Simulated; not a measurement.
```xyz
10
Lattice="3.7805 0.0000 0.0000 0.0000 3.7805 0.0000 0.0000 0.0000 7.0687" Properties=species:S:1:pos:R:3 pbc="T T T"
Y      0.0000     0.0000     5.3015
Y      0.0000     0.0000     1.7672
B      0.8156     1.8902     0.0000
B      2.9648     1.8902     0.0000
B      1.8902     0.8156     3.5343
B      1.8902     2.9648     3.5343
C      1.8902     0.7083     0.0000
C      1.8902     3.0721     0.0000
C      3.0721     1.8902     3.5343
C      0.7083     1.8902     3.5343
```

Level of theory: PBEsol, DFPT electron-phonon coupling, linearised Boltzmann equation (plane waves, PAW, scalar-relativistic). Geometry: relaxed with this functional, without spin-orbit coupling.

Predict λ, the logarithmic mean phonon energy and the superconducting Tc for μ* = 0.13 referred to 54 meV.

λ = 0.47, ħω_log = 36 meV, Tc 2.1 K from the anisotropic Eliashberg equations. μ* is a chosen number, and Tc is 5.1 K at 0.08 and 1.05 K at 0.16.

A metal at this level (no band gap). The phonons are harmonic. Spin-orbit coupling is left out. At a coupling this weak a few per cent in λ move Tc by tens of per cent. The run warned that the eigensolver left some states short of its tolerance. Halving the electron mesh (24x24x12) moves the coupling by up to 1 %, Tc by up to 1 %. Smearing 0.20 eV; phonons on a 4x4x2 q mesh, which this run doesn't test.

Computed structure with no diffraction record at hand here (it may be known, metastable or hypothetical): YB2C2 (P4_2/mmc).
